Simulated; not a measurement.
Consider LiF in the rock salt structure (space group Fm-3m, No. 225; a = 4.0077 Å).

The other end (x = 1) is NaF in the rock salt structure (space group Fm-3m, No. 225): 12.40 Å³/atom, gap 6.20 eV.

The values are results of PBEsol (PAW; 420 eV plane waves; scalar-relativistic without spin-orbit coupling), not measurements.

Before the change:

```
Quantity               Result
-------------  --------------
Band gap              9.05 eV
Electron mass  0.88 mₑ (at Γ)
```

The change: Na replaces 66.7 % of the Li, ordered in a cell of 6 atoms (starting symmetry P-3m1) and fully relaxed.

Tabulated Pauling electronegativity and covalent radius: Li 0.98, 1.28 Å; Na 0.93, 1.66 Å.

Starting cell:

```
CELL_PARAMETERS angstrom
     -2.22051     0.00000    -2.22051
      2.22051    -2.22051     0.00000
     -4.44102    -4.44102     4.44102
ATOMIC_POSITIONS crystal
  Na 0.00000 0.00000 0.00000
  Na 0.33333 0.66667 0.66667
  Li 0.66667 0.33333 0.33333
  F  0.66667 0.33333 0.83333
  F  0.00000 0.00000 0.50000
  F  0.33333 0.66667 0.16667
```

What does the calculation give for the mean first-shell distances, deviation of the volume from the linear, band gap and electron mass after the change?

The mean first-shell distances amounts to Li–F 2.121 Å (end compound 2.004 Å), Na–F 2.271 Å (end compound 2.315 Å); the deviation of the volume from the linear (Vegard-type) interpolation is -0.3 %; the band gap decreases by 2.35 eV (9.05 eV → 6.70 eV); the electron mass goes from 0.88 mₑ (at Γ) to 0.67 mₑ along c, 0.61 mₑ across (at Γ).

Each cell is one ordered arrangement of few atoms, which overstates ordering effects compared with a random alloy. Effective masses come from finite differences of ±0.01 Å⁻¹. Stability against distortions was not tested.
